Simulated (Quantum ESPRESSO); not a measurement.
Output of a Quantum ESPRESSO run (abridged):

```
     Message from routine setup:
     using ibrav=0 with symmetry is DISCOURAGED, use correct ibrav instead
     G-vector sticks info
     --------------------
     sticks:   dense  smooth     PW     G-vecs:    dense   smooth      PW
     Sum        1343     669    203                82631    29317    4871

     bravais-lattice index     =            0
     lattice parameter (alat)  =       6.7291  a.u.
     unit-cell volume          =     855.0652 (a.u.)^3
     number of atoms/cell      =            6
     number of atomic types    =            3
     number of electrons       =        48.00
     number of Kohn-Sham states=           29
     kinetic-energy cutoff     =      40.0000  Ry
     charge density cutoff     =     320.0000  Ry
     scf convergence threshold =      1.0E-10
     mixing beta               =       0.4000
     number of iterations used =            8  plain     mixing
     Exchange-correlation= SLA  PW   PSX  PSC
                           (   1   4  10   8   0   0   0)

     crystal axes: (cart. coord. in units of alat)
               a(1) = (   1.000000   0.000000   0.000000 )
               a(2) = (   0.000000   1.156028   0.000000 )
               a(3) = (   0.000000   0.000000   2.427476 )

     reciprocal axes: (cart. coord. in units 2 pi/alat)
               b(1) = (  1.000000  0.000000  0.000000 )
               b(2) = (  0.000000  0.865031  0.000000 )
               b(3) = (  0.000000  0.000000  0.411950 )

     ./br_pbesol_v1.4.uspp.F.UPF
     Pseudo is Ultrasoft + core correction, Zval =  7.0
     Using radial grid of  879 points,  6 beta functions with:
     Q(r) pseudized with  8 coefficients,  rinner =    1.200   1.200   1.200
                                                       1.200   1.200

     ./n_pbesol_v1.2.uspp.F.UPF
     Pseudo is Ultrasoft + core correction, Zval =  5.0
     Using radial grid of  729 points,  4 beta functions with:
     Q(r) pseudized with  8 coefficients,  rinner =    0.900   0.900   0.900

     ./hf_pbesol_v1.uspp.F.UPF
     Pseudo is Ultrasoft + core correction, Zval = 12.0
     Using radial grid of  921 points,  8 beta functions with:
     Q(r) pseudized with  6 coefficients,  rinner =    1.200   1.200   1.200
                                                       1.200   1.200   1.200
                                                       1.200

     atomic species   valence    mass     pseudopotential
     Br                7.00    79.90400     Br( 1.00)
     N                 5.00    14.00700     N ( 1.00)
     Hf               12.00   178.49000     Hf( 1.00)

      8 Sym. Ops., with inversion, found ( 4 have fractional translation)

   Cartesian axes

     site n.     atom                  positions (alat units)
         1        Br     tau(   1) = (   0.5000000   0.5780140   0.8236427  )
         2        Br     tau(   2) = (   0.0000000   0.0000000   1.6038335  )
         3        N      tau(   3) = (   0.5000000   0.5780140   2.3279497  )
         4        N      tau(   4) = (   0.0000000   0.0000000   0.0995265  )
         5        Hf     tau(   5) = (   0.0000000   0.5780140   0.2427476  )
         6        Hf     tau(   6) = (   0.5000000   0.0000000   2.1847286  )

     number of k points=    32  Fermi-Dirac smearing, width (Ry)=  0.0073
                       cart. coord. in units 2pi/alat
        k(    1) = (   0.0000000   0.0000000   0.0000000), wk =   0.0185185
        k(    2) = (   0.0000000   0.0000000   0.1373168), wk =   0.0370370
        k(    3) = (   0.0000000   0.1441718   0.0000000), wk =   0.0370370
   [... 29 lines left out ...]

     Dense  grid:    82631 G-vectors     FFT dimensions: (  40,  48,  96)

     Smooth grid:    29317 G-vectors     FFT dimensions: (  30,  32,  72)

     Initial potential from superposition of free atoms

     starting charge      43.9999, renormalised to      48.0000

     negative rho (up, down):  2.339E-01 0.000E+00

     Self-consistent Calculation

     iteration #  1     ecut=    40.00 Ry     beta= 0.40
     Davidson diagonalization with overlap
     ethr =  1.00E-02,  avg # of iterations =  2.0

     negative rho (up, down):  2.260E-01 0.000E+00

     total energy              =    -437.08510684 Ry
     estimated scf accuracy    <       6.38277600 Ry

     iteration #  2     ecut=    40.00 Ry     beta= 0.40
     Davidson diagonalization with overlap
     ethr =  1.00E-02,  avg # of iterations =  3.1

     negative rho (up, down):  2.240E-01 0.000E+00

     total energy              =    -438.65757084 Ry
     estimated scf accuracy    <       2.70434468 Ry

     iteration #  3     ecut=    40.00 Ry     beta= 0.40
     Davidson diagonalization with overlap
     ethr =  5.63E-03,  avg # of iterations =  2.0

     negative rho (up, down):  2.236E-01 0.000E+00

     total energy              =    -438.93219412 Ry
     estimated scf accuracy    <       0.20404028 Ry

   [... 13 blocks of this kind left out ...]

     iteration # 17     ecut=    40.00 Ry     beta= 0.40
     Davidson diagonalization with overlap
     ethr =  2.01E-11,  avg # of iterations =  1.4

     negative rho (up, down):  2.274E-01 0.000E+00

     total energy              =    -439.04542001 Ry
     estimated scf accuracy    <          4.1E-09 Ry

     iteration # 18     ecut=    40.00 Ry     beta= 0.40
     Davidson diagonalization with overlap
     ethr =  8.62E-12,  avg # of iterations =  3.1

     negative rho (up, down):  2.274E-01 0.000E+00

     End of self-consistent calculation

          k = 0.0000 0.0000 0.0000 (  3683 PWs)   bands (ev):

   -54.6488 -54.6117 -23.5613 -23.4652 -23.3700 -23.3332 -23.1662 -23.1627
    -8.1413  -7.6809  -7.0409  -6.2717   2.0029   2.7342   3.0662   3.1177
     4.2794   4.3832   4.7401   5.0596   5.0906   5.2328   6.1134   6.7491
     8.7906   9.6650  10.0810  11.0883  11.1169

          k = 0.0000 0.0000 0.1373 (  3641 PWs)   bands (ev):

   -54.6488 -54.6117 -23.5610 -23.4651 -23.3699 -23.3330 -23.1660 -23.1626
    -8.0561  -7.8239  -6.9767  -6.2750   1.8205   3.0673   3.1053   3.1257
     4.2547   4.3165   4.6829   4.8251   5.1331   5.3903   6.0057   6.7377
     8.7909   9.6252  10.1256  10.9608  11.7848

   [... 30 blocks of this kind left out ...]

     the Fermi energy is     7.7666 ev

!    total energy              =    -439.04542001 Ry
     estimated scf accuracy    <          3.5E-11 Ry
     smearing contrib. (-TS)   =      -0.00000034 Ry
     internal energy E=F+TS    =    -439.04541968 Ry

     The total energy is F=E-TS. E is the sum of the following terms:
     one-electron contribution =    -220.25816943 Ry
     hartree contribution      =     126.53122557 Ry
     xc contribution           =    -200.70080788 Ry
     ewald contribution        =    -144.61766794 Ry

     convergence has been achieved in  18 iterations

     negative rho (up, down):  2.274E-01 0.000E+00

     Forces acting on atoms (cartesian axes, Ry/au):

     atom    1 type  1   force =     0.00000000    0.00000000   -0.00758975
     atom    2 type  1   force =     0.00000000    0.00000000    0.00758975
     atom    3 type  2   force =     0.00000000    0.00000000    0.02067563
     atom    4 type  2   force =     0.00000000    0.00000000   -0.02067563
     atom    5 type  3   force =     0.00000000    0.00000000   -0.01548723
     atom    6 type  3   force =     0.00000000    0.00000000    0.01548723

     Total force =     0.038077     Total SCF correction =     0.000020

     negative rho (up, down):  2.274E-01 0.000E+00
          total   stress  (Ry/bohr**3)                   (kbar)     P=      -24.64
  -0.00024302   0.00000000   0.00000000          -35.75        0.00        0.00
   0.00000000  -0.00009177   0.00000000            0.00      -13.50        0.00
   0.00000000   0.00000000  -0.00016767            0.00        0.00      -24.67

   JOB DONE.
```

**Question.** What input produced this log?

**Answer.** Other spellings and defaults could give the same log, and not every line can be read from it. The input that was run (DFT, PBEsol, plane waves, GBRV 1.5 ultrasoft (PBESOL) pseudopotentials):

```fortran
&control
    calculation = 'scf'
    prefix = 'run'
    outdir = './tmp/'
    pseudo_dir = './'
    tprnfor = .true.
    tstress = .true.
/
&system
    ibrav = 0
    nat = 6
    ntyp = 3
    ecutwfc = 40
    ecutrho = 320
    occupations = 'smearing'
    smearing = 'fd'
    degauss = 0.0073499
/
&electrons
    conv_thr = 1.0d-10
    mixing_beta = 0.4
/
ATOMIC_SPECIES
Br    79.9040  br_pbesol_v1.4.uspp.F.UPF
N     14.0070  n_pbesol_v1.2.uspp.F.UPF
Hf   178.4900  hf_pbesol_v1.uspp.F.UPF
ATOMIC_POSITIONS crystal
Br    0.50000000    0.50000000    0.33930000
Br    0.00000000    0.00000000    0.66070000
N     0.50000000    0.50000000    0.95900000
N     0.00000000    0.00000000    0.04100000
Hf    0.00000000    0.50000000    0.10000000
Hf    0.50000000    0.00000000    0.90000000
K_POINTS automatic
6 6 3  0 0 0
CELL_PARAMETERS angstrom
   3.56090000     0.00000000     0.00000000
   0.00000000     4.11650000     0.00000000
   0.00000000     0.00000000     8.64400000
```

The starting cell comes from a database of published, mostly measured structures (it also holds non-ambient and calculated ones), without a prior relaxation at this level.
